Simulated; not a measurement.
**A computed series for BeS: response to strain**

Start from BeS in the zinc blende structure (space group F-43m, No. 216; a = 4.876 Å). Axes: x, y, z lie along the cube axes.

Strains are applied to the cell and any free atomic positions relax; under biaxial strain the out-of-plane vector relaxes too.

Calculations: PBE, PAW, 420 eV (no spin-orbit coupling), earlier PAW set.

```csv
change,gap character,volume per atom,band gap
base,"indirect, Γ → X",14.49 Å³,3.15 eV
"biaxial strain +1.23 %, plane normal [110], relaxed out of plane","indirect, Γ → T",14.77 Å³,3.09 eV
isotropic strain −5.34 %,"indirect, Γ → X",12.29 Å³,2.72 eV
uniaxial strain ε_zz = −3.61 %,"indirect, Γ → M",13.97 Å³,(withheld)
tensor shear ε_yz = −1.84 %,"indirect, Γ → X",14.48 Å³,2.97 eV
```

Q: Complete the table.

A: 
- uniaxial strain ε_zz = −3.61 %, band gap: 2.75 eV

A biaxial case was relaxed in a doubled cell and then solved in the primitive one. Stability against distortions was not tested. k-point labels follow each cell's own Brillouin zone.
